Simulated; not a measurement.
**A computed series for Se: response to strain**

Take Se (space group P3_121, No. 152; a = 4.0391 Å, c = 5.1204 Å; made of chains) as the base. Axes: x lies along a and z along c of the hexagonal cell.

Strains are applied to the cell and any free atomic positions relax; under stress the whole cell relaxes.

Levels (PAW, earlier PAW set): PBEsol (420 eV, no spin-orbit coupling); r2SCAN (500 eV, no spin-orbit coupling); HSE06 (420 eV, spin-orbit coupling left out); HSE06+SOC (420 eV, noncollinear with spin-orbit coupling); PBEsol+SOC (420 eV, spin-orbit coupling included).

Band gaps by level, all at the geometries relaxed with PBEsol:

```tsv
case	PBEsol	r2SCAN	HSE06	PBEsol+SOC	HSE06+SOC
base	0.39 eV	0.67 eV	1.09 eV	0.32 eV	1.02 eV
isotropic strain −3.31 %	0.22 eV	0.46 eV	0.83 eV	–	0.71 eV
uniaxial strain ε_yy = +1.56 %	0.45 eV	0.72 eV	1.14 eV	0.35 eV	1.07 eV
strain tensor (xx, yy, zz, yz, xz, xy) = (−1.90, +1.29, −2.70, −0.34, +0.19, +0.27) %	0.48 eV	0.74 eV	1.16 eV	0.41 eV	1.09 eV
uniaxial stress, 0.5 GPa compression along z	0.47 eV	0.74 eV	1.18 eV	0.40 eV	1.12 eV
```

Single points use the geometry relaxed with PBEsol. HSE06 gaps are upper bounds (no full band path). The spin-orbit shifts are approximate. Beyond what the load breaks, stability against distortions was not tested. No dispersion term is included in the PBEsol runs. The zero or small gap of Se under isotropic strain −3.31 % can change with the level of theory.
